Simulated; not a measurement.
Band-edge transport in semiconductors and insulators: ScCuO₂ (P6_3/mmc) under several functionals (unnamed code without spin-orbit coupling). The PBE cell:

```yaml
crystal:
  lattice:
    - [3.24474, 0.00000, 0.00000]
    - [-1.62237, 2.81003, 0.00000]
    - [0.00000, 0.00000, 11.42828]
  atoms:
    - { symbol: Sc, position: [0.00000, 0.00000, 0.00000] }
    - { symbol: Sc, position: [0.00000, 0.00000, 0.50000] }
    - { symbol: Cu, position: [0.66667, 0.33333, 0.75000] }
    - { symbol: Cu, position: [0.33333, 0.66667, 0.25000] }
    - { symbol: O, position: [0.33333, 0.66667, 0.41094] }
    - { symbol: O, position: [0.66667, 0.33333, 0.58906] }
    - { symbol: O, position: [0.66667, 0.33333, 0.91094] }
    - { symbol: O, position: [0.33333, 0.66667, 0.08906] }
```

```csv
Functional,cell relaxed with,volume (Å³/atom),band gap,electron conductivity mass,hole conductivity mass,"Seebeck coefficient, n-type 1e19 cm⁻³"
PBE,PBE,13.03,2.36 eV,1.26 mₑ,3.3 mₑ,-422 μV/K
r2SCAN,PBEsol,12.53,2.58 eV,1.11 mₑ,3.2 mₑ,-397 μV/K
```

For the band gap, PBE gives 2.36 eV and r2SCAN 2.58 eV: PBE lies 8 % below.

The PBE and r2SCAN rows stand on cells whose volumes differ by 3.9 %, so the difference holds the effect of the cell as well as that of the functional.

Masses are for dilute carriers at 300 K, harmonic means over directions unless an axis is named. Seebeck coefficients are for the stated density at 300 K, with one relaxation time for all states and whether or not that doping can be reached. Spin-orbit coupling is left out.

Formula and space group known from diffraction (Crystallography Open Database), not checked to be the room-temperature form: ScCuO2 (P6_3/mmc).
